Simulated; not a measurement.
# Effect of biaxial strain −0.54 %, plane normal [001], relaxed out of plane on SiC

The parent structure is SiC in the zinc blende structure (space group F-43m, No. 216; a = 4.380 Å). Axes: x, y, z lie along the cube axes.

It is then changed as follows: biaxial strain −0.54 %, plane normal [001], relaxed out of plane (Cartesian); in-plane vectors clamped, the third vector and the atoms free.

Method: PBE, PAW, cutoff 420 eV, scalar-relativistic without spin-orbit coupling, earlier PAW set. k-mesh 13×13×13 (Γ-centred); smearing 0.05 eV (Fermi–Dirac).

```json
[
 {"quantity": "shortest interatomic distance", "base": "3.584 bohr", "changed": "3.575 bohr", "shift": "-0.009 bohr"},
 {"quantity": "energy relative to the base (free energy F)", "base": "0 meV/atom", "changed": "+0.8 meV/atom", "shift": "+0.8 meV/atom"},
 {"quantity": "band gap", "base": "1.37 eV", "changed": "1.32 eV", "shift": "-0.05 eV"},
 {"quantity": "gap character", "base": "–", "changed": "indirect, Γ → X", "shift": "–"},
 {"quantity": "smallest direct gap", "base": "4.53 eV", "changed": "4.53 eV", "shift": "0.00 eV"},
 {"quantity": "electron mass", "base": "0.68 mₑ along k, 0.23 mₑ across (at X)", "changed": "0.66 mₑ along k, 0.23 mₑ across (at X)", "shift": "–"},
 {"quantity": "valence-band top at Γ (three highest levels, from the VBM)", "base": "0.00, 0.00, 0.00 eV", "changed": "0.00, 0.00, -0.06 eV", "shift": "–"},
 {"quantity": "valley order (the lowest conduction-band minima on the path, energy above the VBM, named in the base's zone)", "base": "X along ⟨100⟩ 1.37 eV", "changed": "X along [010] 1.32 eV; X along [001] 1.40 eV", "shift": "–"},
 {"quantity": "out-of-plane strain", "base": "–", "changed": "+0.36 %", "shift": "–"},
 {"quantity": "mean in-plane stress (compression positive)", "base": "–", "changed": "+2.3 GPa", "shift": "–"}
]
```

Final structure (turned so that z lies along the plane normal):

```
SiC
1.0
    3.08021     0.00000     0.00000
    0.00000     3.08021     0.00000
    1.54011    -1.54011     2.19766
C Si
1 1
Cartesian
  1.54011   0.00000   1.09883
  0.00000   0.00000   0.00000
```

Cost of the whole job for the changed cell (relaxation, final SCF and bands): about 12 core-seconds (a rough figure).

Masses are band curvatures over ±0.01 Å⁻¹ around the edge. Along k means along the line from Γ to the band edge. No phonon test of stability was made. k-point labels follow each cell's own Brillouin zone.
